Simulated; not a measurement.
Functionals compared on the (110) surface of rock-salt CdO in its 1x1 cell (cut with top plane Cd + O, bottom plane Cd + O), outermost plane spacing 1.69 Å in the ideal cut, in the program (plane waves, PAW). The structure was relaxed with PBE; the other rows are single points on it, each with its references at the same level. Cutoff 420 eV (500 eV for r2SCAN).

Slab: 16 atoms, Cd8O8, 11.8 Å thick at the start; k 8x6x1, smearing 0.025 eV, dipole-corrected; all atoms relaxed; symmetry of the start imposed; no spin (none is expected on this stoichiometric face of closed-shell Cd²⁺ and O²⁻), no spin-orbit, no U. The slab shows no gap on its mesh. These notes are the PBE run's.

```tsv
functional	surface energy (J/m²)	work function of the top face (eV)	rough cost of the single point
PBE	1.16	4.91	–
LDA	1.53	5.35	roughly 120 core-seconds
PBEsol	1.36	5.00	roughly 100 core-seconds
RPBE	?	?	around 100 core-seconds (rough)
r2SCAN	1.49	4.98	around 2.8 core-minutes (rough)
```

Problem. What belongs in the gaps?

Solution. 
- RPBE, surface energy (J/m²): 0.96
- RPBE, work function of the top face (eV): 4.70

The program is a quantum-chemistry and plane-wave code.
